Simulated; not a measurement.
Element substitutions in Ni2P

Take Ni₂P (space group P-62m, No. 189; non-magnetic) as the base.

```
Ni2P
1.0
    5.80475     0.00000     0.00000
   -2.90238     5.02706     0.00000
    0.00000     0.00000     3.31843
Ni P
6 3
Direct
  0.60033   0.00000   0.50000
  0.39967   0.39967   0.50000
  0.00000   0.60033   0.50000
  0.74060   0.74060   0.00000
  0.00000   0.25940   0.00000
  0.25940   0.00000   0.00000
  0.33333   0.66667   0.00000
  0.66667   0.33333   0.00000
  0.00000   0.00000   0.50000
```

Each row replaces one element on all its sites; cell and atoms are relaxed.

All numbers come from PBEsol (PAW, without spin-orbit coupling).

| variant | c/a ratio | density |
|---|---|---|
| base | 0.572 | 7.63 g/cm³ |
| P → Sb | 0.599 | 9.20 g/cm³ |
| Ni → Te | 0.493 | 6.64 g/cm³ |
| P → Bi | 0.645 | 11.11 g/cm³ |

Stability against distortions was not tested. As relaxed here, Ni2Sb, Te2P and Ni2Bi are hypothetical phases, not in the database extracts checked. Seeded moments were not kept for P → Sb, the base and P → Bi. The final runs are not spin-polarised. An odd electron count without spin: Ni2Sb, Ni2P, Te2P and Ni2Bi.
